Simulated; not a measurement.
System: interstitial H in wurtzite AlN strained by +1.5 % along x and y, z held (charge state +1). Calculation: PBE, PAW (plane waves to 420 eV).

Settings: 72 host sites, the strained lattice (strain from the relaxed PBE one, atoms relaxed), a 2×2×2 k-point mesh shifted by half a step along c, smearing 0.01 eV, spin-restricted, no image-charge correction. Static, classical nuclei. The charge state is imposed; whether it is stable for some Fermi level was not computed. Sites that were not tried may lie lower. The start lies 0.25 eV above the lowest site run (PBE).

The step: a direct jump of one H atom. Atoms about the jump, Cartesian Å from the middle of the jump, before and after:

```csv
atom,x0,y0,z0,x1,y1,z1
H1,0.63,0.00,0.00,-0.63,0.00,0.00
N2,1.49,-0.49,0.34,1.58,-0.56,0.38
N3,-1.58,-0.56,0.38,-1.49,-0.49,0.34
Al4,-0.09,-1.57,1.04,0.09,-1.57,1.04
Al5,1.63,1.41,1.04,1.59,1.28,0.97
Al6,-1.59,1.28,0.97,-1.63,1.41,1.04
Al7,1.62,-0.57,-1.72,1.59,-0.56,-1.56
Al8,-1.59,-0.56,-1.56,-1.62,-0.57,-1.72
N9,0.01,2.19,0.38,-0.01,2.19,0.38
N10,0.00,-1.47,-2.14,0.00,-1.47,-2.14
Al11,0.00,2.20,-1.56,0.00,2.20,-1.56
N12,-0.01,-1.48,2.92,0.01,-1.48,2.92
N13,1.60,1.28,-2.14,1.58,1.28,-2.12
N14,-1.58,1.28,-2.12,-1.60,1.28,-2.14
N15,0.00,-3.32,0.38,0.00,-3.32,0.38
N16,1.59,1.29,2.92,1.59,1.28,2.89
N17,-1.59,1.28,2.89,-1.59,1.29,2.92
Al18,3.21,-1.49,0.96,3.19,-1.47,0.96
Al19,-3.19,-1.47,0.96,-3.21,-1.49,0.96
Al20,0.00,-3.31,-1.56,0.00,-3.31,-1.56
Al21,1.58,-0.55,3.49,1.61,-0.55,3.49
Al22,-1.61,-0.55,3.49,-1.58,-0.55,3.49
N23,3.19,2.21,0.38,3.17,2.19,0.38
N24,-3.17,2.19,0.38,-3.19,2.21,0.38
```

Problem. Give the saddle-point geometry and the barrier.

Solution. 
| atom | x | y | z |
|---|---|---|---|
| H1 | 0.00 | -0.21 | 0.15 |
| N2 | 1.39 | -0.50 | 0.34 |
| N3 | -1.39 | -0.50 | 0.34 |
| Al4 | 0.00 | -1.67 | 1.10 |
| Al5 | 1.57 | 1.35 | 0.98 |
| Al6 | -1.58 | 1.35 | 0.98 |
| Al7 | 1.57 | -0.54 | -1.63 |
| Al8 | -1.57 | -0.54 | -1.63 |
| N9 | 0.00 | 2.25 | 0.37 |
| N10 | 0.00 | -1.48 | -2.16 |
| Al11 | 0.00 | 2.23 | -1.56 |
| N12 | 0.00 | -1.50 | 2.95 |
| N13 | 1.58 | 1.30 | -2.14 |
| N14 | -1.58 | 1.30 | -2.14 |
| N15 | 0.00 | -3.37 | 0.37 |
| N16 | 1.58 | 1.29 | 2.89 |
| N17 | -1.58 | 1.29 | 2.89 |
| Al18 | 3.17 | -1.46 | 0.95 |
| Al19 | -3.17 | -1.46 | 0.95 |
| Al20 | 0.00 | -3.31 | -1.57 |
| Al21 | 1.59 | -0.54 | 3.49 |
| Al22 | -1.59 | -0.54 | 3.49 |
| N23 | 3.17 | 2.18 | 0.37 |
| N24 | -3.17 | 2.18 | 0.37 |
It lies 0.78 eV above the start and 0.78 eV above the end. The saddle point's order was not checked, and it lies on a symmetry element of the cell, where a band can be held.
